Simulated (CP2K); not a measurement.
Worked example: self-consistent single point of SiC (P6_3mc, 8 atoms in the cell) in CP2K.

Method: PBE, GPW, DZVP-MOLOPT-SR-GTH basis, GTH-PBE potentials (GTH_POTENTIALS) in CP2K 2026.2.

```yaml
crystal:
  lattice:
    - [3.08051, 0.00000, 0.00000]
    - [-1.54025, 2.66780, 0.00000]
    - [0.00000, 0.00000, 10.08480]
  atoms:
    - { symbol: Si, position: [0.00000, 0.00000, 0.00000] }
    - { symbol: Si, position: [0.00000, 0.00000, 0.50000] }
    - { symbol: Si, position: [0.66667, 0.33333, 0.75018] }
    - { symbol: Si, position: [0.33333, 0.66667, 0.25018] }
    - { symbol: C, position: [0.00000, 0.00000, 0.81216] }
    - { symbol: C, position: [0.00000, 0.00000, 0.31216] }
    - { symbol: C, position: [0.66667, 0.33333, 0.56329] }
    - { symbol: C, position: [0.33333, 0.66667, 0.06329] }
```

Reference input (self-consistent single point, DFT PBE, GPW, DZVP-MOLOPT-SR-GTH basis, GTH-PBE potentials (GTH_POTENTIALS)): CUTOFF = 400 Ry; REL_CUTOFF = 50 Ry; SMEAR/METHOD = MARZARI_VANDERBILT; SIGMA = 0.1 eV; KPOINTS/SCHEME = MONKHORST-PACK 8 8 2; GAMMA_CENTERED = T; XC_FUNCTIONAL = PBE; Si/BASIS_SET = DZVP-MOLOPT-SR-GTH; Si/POTENTIAL = GTH-PBE-q4; C/BASIS_SET = DZVP-MOLOPT-SR-GTH; C/POTENTIAL = GTH-PBE-q4; METHOD = GPW. This run's input differs from it in these lines:

```diff
@@ -16,3 +16,3 @@
     &MGRID
-      CUTOFF 400
+      CUTOFF 280
       REL_CUTOFF 50
```

Output (repeated stretches shortened):

```
 SCF WAVEFUNCTION OPTIMIZATION

  Step     Update method      Time    Convergence         Total energy    Change
     1 NoMix/Diag. 0.20E+00      -     1.45620427       -39.0413575625 -3.90E+01
     2 Broy./Diag. 0.20E+00      -     0.03688760       -36.7701989811  2.27E+00
     3 Broy./Diag. 0.20E+00      -     0.12512569       -37.7403666730 -9.70E-01
     4 Broy./Diag. 0.20E+00      -     0.00452672       -38.7772010123 -1.04E+00
     5 Broy./Diag. 0.20E+00      -     0.00466437       -38.5322392180  2.45E-01
     6 Broy./Diag. 0.20E+00      -     0.00024649       -38.5229803695  9.26E-03
   [... 12 lines left out ...]
    19 Broy./Diag. 0.20E+00      -     0.00000040       -38.5860215061 -9.37E-08
    20 Broy./Diag. 0.20E+00      -     0.00000020       -38.5860230558 -1.55E-06
    21 Broy./Diag. 0.20E+00      -     0.00000019       -38.5860240644 -1.01E-06
    22 Broy./Diag. 0.20E+00      -     0.00000007       -38.5860237455  3.19E-07
  *** SCF run converged in    22 steps ***

  Overlap energy of the core charge distribution:               0.00000000937716
  Self energy of the core charge distribution:                -94.37200141962494
  Core Hamiltonian energy:                                     25.81823403495382
  Hartree energy:                                              42.16087923893119
  Exchange-correlation energy:                                -12.19313560909131
  Smearing free energy correction:                              0.00000000000000
  Fermi energy:                                                 0.33295469716089

  Total energy:                                               -38.58602374545407

                     Mulliken Population Analysis

 #  Atom  Element  Kind  Atomic population                           Net charge
   [... lines left out ...]

 STRESS| Analytical stress tensor [bar]
 STRESS|                        x                   y                   z
 STRESS|      x        1.72477293683E+04  -6.19998252545E+00  -1.75717693084E-08
 STRESS|      y       -6.19998252545E+00   1.72408056155E+04  -3.77682804717E-03
 STRESS|      z       -1.75717693084E-08  -3.77682804717E-03   2.40883407998E+04
 STRESS| 1/3 Trace                                             1.95256252612E+04
```

The run converged in 22 iterations. Against the reference run the free energy is nearly the same (within 1 meV/atom), the pressure stays at 1.95 GPa, the largest force goes from 0.345 to 0.333 eV/Å and the gap on the mesh stays at 2.285 eV.

The starting cell was generated: these elements placed on a structure prototype, without a prior relaxation; it need not be a known phase or ordering of this composition. Values carry the incompleteness of an atom-centred basis.

Cost on one core of a shared machine: roughly 60 s.
